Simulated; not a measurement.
Consider TiC in the rock salt structure (space group Fm-3m, No. 225; relaxed with 0.1 eV smearing).

```
CELL_PARAMETERS angstrom
      0.00000     2.16654     2.16654
      2.16654     0.00000     2.16654
      2.16654     2.16654     0.00000
ATOMIC_POSITIONS crystal
  Ti 0.00000 0.00000 0.00000
  C  0.50000 0.50000 0.50000
```

Cartesian axes are those of the cell as printed.

Method: PBE, PAW, cutoff 420 eV, scalar-relativistic without spin-orbit coupling.

Modification: tensor shear ε_xy = +1.14 % (engineering shear γ = 0.0228); the atoms relax in the strained cell.

### Question
Predict the stress tensor and what it implies for the stiffness.

### Answer
Stress of the strained cell less that of the base (GPa, compression positive):
```
    0.0    -3.9     0.0
   -3.9     0.0     0.0
    0.0     0.0     0.0
```

Then −Δσ/γ with γ = 2ε = 0.0228 gives relaxed-ion elastic constants: C66 ≈ 169 GPa.

Stability against distortions was not tested. The final runs are not spin-polarised.
